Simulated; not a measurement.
The starting structures come from a database of crystals and need not be the phases stable at ambient conditions.

By PBEsol, the system below comes out a metal.

Without scattering a metal conducts by its projected Fermi surface.

Input:

```yaml
crystal:
  lattice:
    - [2.98235, 0.00000, 0.00000]
    - [0.00000, 3.23968, 0.00000]
    - [1.49118, 0.00000, 2.58279]
  atoms:
    - { symbol: Al, position: [0.00000, 0.00000, 0.00000] }
    - { symbol: B, position: [0.66667, 0.50000, 0.66667] }
    - { symbol: B, position: [0.33333, 0.50000, 0.33333] }
```

The cell was relaxed by PBE-D3(BJ); by PBEsol it stands under a pressure of 3.5 GPa.

The current flows along the normal of the first two printed cell vectors, the (100) plane of the conventional cell. No spin-orbit coupling; the value is a mean over 0.1 eV about the Fermi level.

Problem. Give the ballistic conductance per area that PBEsol yields.

Solution. 0.77 × 10¹⁵ S/m² for both spins.
